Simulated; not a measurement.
A set of cells, compared by their step of the vacuum level across the slab (top less bottom).

Cell A: a slab of W (bcc, Im-3m) cut along (110), 15 atoms, oblique cell of 6.37 × 2.76 Å (14.3 Å²), symmetry P1 within 0.02 Å, 15.0 Å thick under 16 Å of vacuum, in-plane vectors held at the crystal's; planes from bottom to top: W2 × 7 | F; added, foreign or displaced atoms, above the top plane: F bound to 2 W at 2.14 Å; spin state with PBE: run without spin, k-point mesh 9×20×1.
```xyz
15
Lattice="6.3674 0.0000 0.0000 1.5919 2.2512 0.0000 0.0000 0.0000 30.9211" Properties=species:S:1:pos:R:3 pbc="T T T"
W     -0.0516    -0.0383     8.0645
W      3.1323    -0.0381     8.0645
W      4.7242    -0.0382    10.2346
W      1.5405    -0.0383    10.2341
W     -0.0514    -0.0386    12.4925
W      3.1317    -0.0384    12.4927
W      4.7239    -0.0390    14.7449
W      1.5403    -0.0387    14.7447
W     -0.0519    -0.0372    16.9964
W      3.1300    -0.0417    16.9962
W      4.7224    -0.0402    19.2429
W      1.5385    -0.0406    19.2629
W     -0.1000    -0.0323    21.4286
W      3.1731    -0.0522    21.4292
F      2.3269     1.0771    23.0436
```

Cell B: a slab of W (bcc, Im-3m) cut along (110), 8 atoms, oblique cell of 3.18 × 2.76 Å (7.2 Å²), symmetry P2 within 0.02 Å, 15.0 Å thick under 16 Å of vacuum, in-plane vectors held at the crystal's; planes from bottom to top: W × 7 | F; added, foreign or displaced atoms, above the top plane: F bound to 2 W at 2.12 Å; spin state with PBE: run without spin, k-point mesh 18×20×1.
```xyz
8
Lattice="3.1837 0.0000 0.0000 1.5919 2.2512 0.0000 0.0000 0.0000 30.9211" Properties=species:S:1:pos:R:3 pbc="T T T"
W      0.0987    -0.0743     8.0553
W      1.6906    -0.0743    10.2247
W      0.0988    -0.0744    12.4831
W      1.6907    -0.0746    14.7354
W      0.0994    -0.0749    16.9882
W      1.6913    -0.0753    19.2390
W      0.1003    -0.0757    21.4308
F      0.8975     1.0486    23.0402
```

All numbers come from an electronic-structure code, plane waves with PAW, the program's default PAW set, cutoff 420 eV, 500 eV for r2SCAN. The structures are at rest with PBE, within the held lattices; other levels are single points on them. Neutral cells; Fermi-Dirac smearing of at most 0.10 eV in the solids, energies taken to zero width. The lattices are those relaxed with PBE, so at other levels the solids can be strained, which adds to the spread. The structures are the rest points that the relaxations reached, not proven lowest. Spin-orbit coupling is left out. No Hubbard U is applied. No correction for cell size. A dispersion term ran beside these levels; it doesn't touch the electrons. The step measures the slab's dipole per area along the normal.

### Question
What does r2SCAN give for the step of the vacuum level across the slab (top less bottom) of each cell (eV)?

### Answer
```json
[
 {"system": "A", "r2SCAN": "0.61"},
 {"system": "B", "r2SCAN": "1.46"}
]
```

With r2SCAN the value of B exceeds that of A by 0.85 eV.

### Question
How do the other levels compare?

### Answer
| cell | PBE |
|---|---|
| A | 0.55 |
| B | 1.29 |

With PBE the value of B exceeds that of A by 0.74 eV.
